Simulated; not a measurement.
All values below come from PBE with D3(BJ) dispersion (plane waves to 420 eV, PAW).

Host crystal: ScAl3, a metal or without a clear band gap (PBE).

Electrostatic potential energy of an electron, averaged over planes parallel to the surface, in eV from the Fermi level, for H2 on the 1x1 (111) surface of ScAl3 (cut with top plane 3 Al + Sc), one in a 1x1 cell, started at the site 'hollow Al-Al-Sc over Al at depth 4.9 Å':

(z (Å), V (eV)): (5.30, 4.26); (5.59, 4.26); (5.89, 4.26); (6.18, 4.25); (6.48, 4.24); (6.77, 4.21); (7.07, 4.15); (7.36, 4.04); (7.66, 3.80); (7.95, 3.31); (8.24, 2.35); (8.54, 0.49); (8.83, -2.96); (9.13, -6.33); (9.42, -8.42); (9.72, -9.15); (10.01, -7.75); (10.31, -4.00); (10.60, -0.67); (10.89, 0.01); (11.19, -2.08); (11.48, -5.75); (11.78, -8.37); (12.07, -9.42); (12.37, -8.47); (12.66, -5.29); (12.96, -1.52); (13.25, -0.24); (13.54, -1.93); (13.84, -5.82); (14.13, -8.70); (14.43, -9.40); (14.72, -8.15); (15.02, -5.33); (15.31, -1.70); (15.61, -0.09); (15.90, -1.31); (16.19, -5.02); (16.49, -8.28); (16.78, -9.15); (17.08, -8.07); (17.37, -5.64); (17.67, -1.94); (17.96, 1.09); (18.26, 2.45); (18.55, 2.53); (18.84, 1.98); (19.14, 2.95); (19.43, 3.66); (19.73, 3.88); (20.02, 3.97); (20.32, 4.00); (20.61, 4.01); (20.91, 4.02); (21.20, 4.02); (21.49, 4.02); (21.79, 4.02); (22.08, 4.02); (22.38, 4.02); (22.67, 4.02); (22.97, 4.02); (23.26, 4.02)

Model: 18-atom slab, 7.4 Å thick at the start under the adsorbate (thin: gaps and levels are the slab's own), 6x6x1 mesh, Fermi-Dirac 0.1 eV, dipole correction, 8 atoms held, the rest relaxed; no symmetry held; no spin, no spin-orbit, no U. At the end it is bonded to Sc. In D3-corrected PBE it is, or lies within 0.03 eV of, the lowest of the starts that converged.

The vacuum level lies 4.02 eV above the Fermi level over the top face and 4.26 eV above it under the bottom face.
